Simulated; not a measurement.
Step by step: formation energy of PtC (zinc blende, F-43m) from the elements

Subject: the formation energy of PtC (zinc blende, F-43m) from the elements. Reaction: C (graphite) + Pt (fcc) → PtC (zinc blende). A negative value means that the right-hand side lies lower. The value is per atom of the solid.

PtC (zinc blende, F-43m), 2 atoms in the cell; this is a structure built by hand that this text hasn't matched to a measured one. Conventional cell: a = b = c = 4.684 Å, α = β = γ = 90.00°.

Setting: static, neutral cells (PAW) whose structures rest at the PBE+D3(BJ) level. The program runs with its default PAW set. Other levels take these structures. The lattices are those relaxed with PBE+D3(BJ), so at other levels the solids can be strained, which adds to the spread. A dispersion term (D3(BJ), or D4 for r2SCAN) was computed beside these levels and is taken off wherever the name lacks it. Spin-orbit coupling is left out.

Total energies of the cells in eV, at zero smearing width. They compare only within one column; the weights balance every element.

```csv
cell,atoms,weight,PBE,PBEsol
PtC (zinc blende),2,+4,-12772.17463,-12628.74921
C (graphite),4,−1,-1003.71719,-986.75221
Pt (fcc),1,−4,-12523.00498,-12383.82037
```

PBE: 4 × (-12772.17463) − (-1003.71719) − 4 × (-12523.00498) = 7.039 eV; dividing by 8 atoms gives 0.88 eV/atom.

PBEsol: 4 × (-12628.74921) − (-986.75221) − 4 × (-12383.82037) = 7.037 eV; dividing by 8 atoms gives 0.88 eV/atom.

What follows from the PBE value: A formula unit of PtC has 2 atoms, so it forms with 0.8798 × 2 = 1.760 eV, or 169.8 kJ/mol at 96.485 kJ/mol per eV.
